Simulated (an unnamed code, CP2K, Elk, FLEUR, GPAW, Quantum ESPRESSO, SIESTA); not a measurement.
One structure in several programs: SrCl₂ (P1, 3 atoms in the cell)

Self-consistent single point, at a second geometry (lattice scaled by 0.98). First geometry:

```
SrCl2
1.0
    0.00000     3.49000     3.49000
    3.49000     0.00000     3.49000
    3.49000     3.49000     0.00000
Sr Cl
1 2
Direct
  0.99730   0.99108   0.00238
  0.24109   0.25738   0.24815
  0.76162   0.75154   0.74947
```

Shared settings, as the unnamed code writes them: kpoints.mp_grid.grid = 4 4 4; scf.occupations.method = fermi_dirac; scf.occupations.width = 0.0037 Ry. Potentials and cutoffs stand in the table.

| code | model | ΔF from the first geometry (meV/atom) | pressure (GPa) | largest force (eV/Å) | gap on the mesh (eV) | cutoff |
|---|---|---|---|---|---|---|
| CP2K | PBE, GPW, DZVP-MOLOPT-SR-GTH basis, GTH-PBE potentials (GTH_POTENTIALS) | 29.1 | 4.27 | 0.349 | 5.521 | grid 500 Ry |
| SIESTA | GGA PBE, numerical atomic orbitals DZP, PseudoDojo PBE standard norm-conserving potentials (rewritten from UPF to PSML) | 38.3 | 5.42 | 0.474 | 5.425 | grid 400 Ry |
| Elk | PBE, all-electron FP-LAPW, Elk's shipped species files, APW+lo basis with extra local orbitals | 24.6 | – | – | 5.428 | rgkmax 7.5 |
| GPAW | PBE, GPAW PAW datasets PBE (gpaw-data 1.0.1) | 25.8 | 3.71 | 0.327 | 5.480 | 550 eV |
| FLEUR | PBE, all-electron FLAPW (FLEUR), scalar-relativistic valence | 24.3 | – | 0.324 | 5.474 | Kmax 4 1/bohr |
| unnamed code | PBE, default PAW files | 23.8 | 3.68 | 0.323 | 5.467 | default |
| Quantum ESPRESSO | PBE, PseudoDojo standard norm-conserving (PBE) pseudopotentials | 23.6 | 3.65 | 0.323 | 5.471 | 70 Ry |

Size of the force on each atom (eV/Å): Sizes of forces hide their directions.

```tsv
code	Sr1	Cl2	Cl3
CP2K	0.311	0.240	0.349
SIESTA	0.474	0.296	0.447
GPAW	0.285	0.226	0.327
FLEUR	0.279	0.224	0.324
unnamed code	0.278	0.224	0.323
Quantum ESPRESSO	0.278	0.224	0.323
```

A dash marks a value that a program does not give, or that is left out as unsure.

Gaps are read on the mesh.

The spread over the programs that give each value: ΔF from the first geometry within 14.7 meV/atom; pressure within 1.77 GPa; largest force within 0.151 eV/Å; gap on the mesh within 0.096 eV.

CP2K and SIESTA use small atom-centred bases, whose incompleteness enters pressures, forces and empty levels differently from a plane-wave cutoff. Elk and FLEUR treat all electrons, but the usual bases taken here (sphere radii, linearisation, local orbitals, empty states) were not tested for convergence, so the values are no reference for the others. The unnamed code's pressure is given at a fixed set of plane waves, as the other plane-wave codes print theirs. In the pressure, SIESTA (by 1.74) lies more than 1 GPa from the median of the plane-wave programs. In the force vectors, SIESTA (by 0.196) lies more than 0.08 eV/Å from the median of the plane-wave programs.

The starting cell has typed, rounded lattice constants, without a prior relaxation at this level. Its atoms were displaced at random from the sites of space group no. 225. For this run, on top of that: lattice scaled by 0.98.

Left out of this page: ABINIT (with a known weakness of the program).

Keys are those of the unnamed code.
